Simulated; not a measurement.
Given:

```yaml
crystal:
  lattice:
    - [0.00000, 3.26405, 3.21508]
    - [3.26405, 0.00000, 3.21508]
    - [3.26405, 3.26405, 0.00000]
  atoms:
    - { symbol: Na, position: [0.00000, 0.00000, 0.00000] }
    - { symbol: I, position: [0.50000, 0.50000, 0.50000] }
```

No spin polarisation.

Method: PBE, no SOC. Γ-centred 9×9×9 mesh, Fermi–Dirac width 0.05 eV.

Task: Predict the band gap.

Result: 3.61 eV.

Task: What is the computed gap character?

Result: Direct at Γ.

Task: What is the computed electron mass?

Result: 0.27 mₑ (at Γ).

Spin-orbit coupling, missing from the scalar runs, can matter with I. The cells carry an imposed strain or load. Effective masses come from finite differences of ±0.01 Å⁻¹. No phonon test of stability was made. The cell was made from NaI in the rock salt structure (space group Fm-3m, No. 225) by this change: uniaxial strain ε_zz = −1.50 %.
